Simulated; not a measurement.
A periodic cell of Ru (hcp) whose third vector is tilted, so that it holds one planar fault; atoms relaxed along the normal.

```xyz
12
Lattice="2.7218 0.0000 0.0000 0.0000 4.2941 0.0000 1.8145 0.0000 14.1426" Properties=species:S:1:pos:R:3 pbc="T T T"
Ru     1.3609     0.0000     0.8381
Ru     1.3609     2.1471    13.3046
Ru     0.0000     0.0000    12.4527
Ru     0.0000     2.1471     1.6899
Ru     1.3609     0.0000     5.5228
Ru     1.3609     2.1471     3.9555
Ru     0.0000     0.0000     3.1689
Ru     0.0000     2.1471     6.3003
Ru     1.3609     0.0000    10.1872
Ru     1.3609     2.1471     8.6199
Ru     0.0000     0.0000     7.8424
Ru     0.0000     2.1471    10.9738
```

k-points: Γ-centred 15×9×3 mesh; occupations: Fermi-Dirac, 0.10 eV; spin polarisation not allowed. Scalar-relativistic, no spin-orbit coupling.

Question: By how much is the crystal slipped, and what fault energy does the program with PBE give against the unslipped cell?

Answer: On the prismatic {10-10} plane the upper crystal moved by 8/12 of 1/3<11-20>, a shift of (1.81, 0.00) Å; the fault energy is 1160 mJ/m² at the held height of the stack.
